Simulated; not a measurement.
An input (PBEsol (PAW; 420 eV plane waves; spin-orbit coupling left out)):

Input:
```yaml
crystal:
  lattice:
    - [3.7197331742, 0, 0]
    - [0, 3.7197331742, 0]
    - [0, 0, 3.7875015923]
  atoms:
    - { symbol: Cu, position: [0.5, 0, 0] }
    - { symbol: Cu, position: [0, 0.5, 0] }
    - { symbol: Cu, position: [0, 0, 0.5] }
    - { symbol: N, position: [0, 0, 0] }
basis: { ecutwfc: 420, ecutrho_ratio: 4, xc_grid: 2, fft_grid_basis: typed }
kpoints: { mp_grid: { grid: [12, 12, 12] } }
hamiltonian:
  xc: pbesol
  dispersion: none
  pseudopotentials: { kind: paw }
scf: { occupations: { method: fermi_dirac, width: 0.05 } }
relax: { f_tol: 0.005, max_steps: 50, cell: { stress_tol: 0.01, fix: [a, b, gamma] } }
output: { forces: true, stress: true }
checkpoint: { write: state.ck, write_every: 1000 }
```

### Question
Which symmetry and how many k-points will the program report, and about how many plane waves at Γ?

### Answer
Space group P4/mmm (ITA 123) with 16 operations, k-points 196 of 1728, and 1021 plane waves at Γ.

### Question
And the final pressure?

### Answer
2.72 GPa (compression positive).

The cells carry an imposed strain or load. Stability against distortions was not tested. All final runs are without spin polarisation. The cell was made from Cu₃N (space group Pm-3m, No. 221) by this change: biaxial strain −1.20 %, plane normal [001], relaxed out of plane.
